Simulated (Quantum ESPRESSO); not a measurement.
Variants of one calculation on C (P6_3mc, 12 atoms in the cell)

C is taken in the hexagonal space group P6₃mc (No. 186), Pearson symbol hP12. Conventional cell: a = 2.4563 Å, b = 2.4563 Å, c = 29.4919 Å, α = 90.00°, β = 90.00°, γ = 120.00°. C1 on 2b is surrounded by 3 C at 1.418 Å (trigonal planar). C2 on 2b is surrounded by 3 C at 1.418 Å (trigonal planar). C3 on 2b has 3 C at 1.418 Å (trigonal planar). C4 on 2b is surrounded by 3 C at 1.418 Å (trigonal planar). C5 on 2a is surrounded by 3 C at 1.418 Å (trigonal planar). C6 on 2b is coordinated by 3 C at 1.418 Å (trigonal planar). The flat layers stand in groups of three (trilayer graphene), with a wide empty gap between groups, so this is not bulk graphite and the pressure is an average over a cell that is partly empty. (Neighbours: up to the widest gap in distance over summed covalent radii, below 1.35, at either atom.)

Base run A: PBE, GBRV 1.5 ultrasoft (PBE) pseudopotentials (Quantum ESPRESSO), self-consistent single point.

Its settings: ecutwfc = 40 Ry; ecutrho = 200 Ry; occupations = smearing; smearing = cold; degauss = 0.0099958 Ry; potentials = {C: c_pbe_v1.2.uspp.F.UPF}; K_POINTS = automatic 12 12 1 0 0 0; conv_thr = 1e-09 Ry; mixing_beta = 0.4.

The starting cell comes from a database of computed structures (which also holds hypothetical and non-ambient phases and stackings), without a prior relaxation at this level.

ΔF is the free energy per atom less that of run A. A dash stands where there is no value to compare (another energy zero or no entropy term, no result, no spin, no clean gap, or a mesh too coarse for one). Absolute energies have different zeros for different potentials, functionals, Hubbard and dispersion terms and are not compared across them.

Run A gave: pressure (GPa) 2.42; largest force (eV/Å) 0.049; k-points 19; ending converged.

Runs:
- B: conv_thr: 1e-09 Ry → 7.3e-08 Ry
- C: nbnd: default → 24
- D: smearing: cold → gauss; degauss: 0.0099958 Ry → 0.0036749 Ry
- E: ecutrho: 200 Ry → 480 Ry
- F: vdw_corr: default → grimme-d3; dftd3_version: default → 3; dftd3_threebody: default → false [PBE-D3(0)]
- G: input_dft: default → pw91 [PW91]
- H: ecutwfc: 40 Ry → 80 Ry; ecutrho: 200 Ry → 400 Ry
- I: K_POINTS: automatic 12 12 1 0 0 0 → automatic 12 12 1 1 1 1
- J: nosym: default → true; noinv: default → true
- K: occupations: smearing → tetrahedra_opt; smearing: cold → default; degauss: 0.0099958 Ry → default
- L: input_dft: default → vdw-df2-b86r [rev-vdW-DF2]
- M: mixing_ndim: default → 6

Problem. What does run F change against A?

Solution. The pressure goes from 2.42 to 2.00 GPa and the largest force goes from 0.049 to 0.016 eV/Å.

```csv
run,ΔF (meV/atom),pressure (GPa),largest force (eV/Å),k-points,ending
A,0.00,2.42,0.049,19,converged
B,0.00,2.42,0.049,19,converged
C,–,–,–,19,not converged
D,0.15,2.42,0.049,19,converged
E,-0.10,2.42,0.049,19,converged
F,–,2.00,0.016,19,converged
G,–,2.22,0.046,19,converged
H,-8.9,2.59,0.048,19,converged
I,-2.6,2.40,0.047,42,converged
J,0.00,2.42,0.048,144,converged
K,–,–,–,19,not converged
L,–,1.81,0.027,19,converged
M,0.00,2.42,0.049,19,converged
```
